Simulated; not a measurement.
## A short convergence ladder for TiZn (P4mm, 2 atoms in the cell)

```
TiZn
1.0
    3.13312     0.00000     0.00000
    0.00000     3.13312     0.00000
    0.00000     0.00000     3.13312
Ti Zn
1 1
Cartesian
  1.56656   1.56656   1.61656
  0.00000   0.00000   0.00000
```

Base method: PBEsol, default PAW files made with PBE (plane waves).

Base settings: basis.ecutwfc = 420 eV; kpoints.mp_grid.grid = 11 11 11; hamiltonian.xc = pbesol; hamiltonian.pseudopotentials = {kind: paw} (the program's default PAW files); scf.occupations.method = gaussian; scf.occupations.width = 0.1 eV.

**The width of Gaussian smearing**

The mesh stays at the base's, so the ladder's end is converged at best in this setting alone.

Only quantities that move along the ladder and can be compared are tabulated.

```tsv
scf.occupations.width	free energy less the last step's (meV/atom)	pressure (GPa)	largest difference of a force vector from the last step's (eV/Å)
1 eV	-211.89	-0.66	0.029
0.5 eV	-39.29	-2.91	0.012
0.2 eV	-2.89	-3.65	0.003
0.02 eV	0.00	-3.77	0.000
```

Widest scf.occupations.width that holds the forces within 0.01 eV/Å of the last step, with all finer ones: 0.2 eV; the step before is off by 0.012 eV/Å.

Widest scf.occupations.width that holds the free energy within 5 meV/atom: not settled: the last two steps still differ by 2.9 meV/atom, over half the tolerance, so the ladder does not show it.

Widest scf.occupations.width that holds the pressure within 0.5 GPa of the last step, with all finer ones: 0.2 eV; the step before is off by 0.86 GPa.

On the base run: the starting cell comes from a database of computed structures (which also holds hypothetical and non-ambient phases and stackings), without a prior relaxation at this level. Its lattice was rescaled by up to half a per cent. One atom was moved a little off its site on purpose. Spin polarisation is off. In the base run, with a pressure of about -4 GPa the cell is away from its equilibrium volume at this level. The program's pressure includes its estimate of the finite-basis (Pulay) stress.

Keys are those of the program.
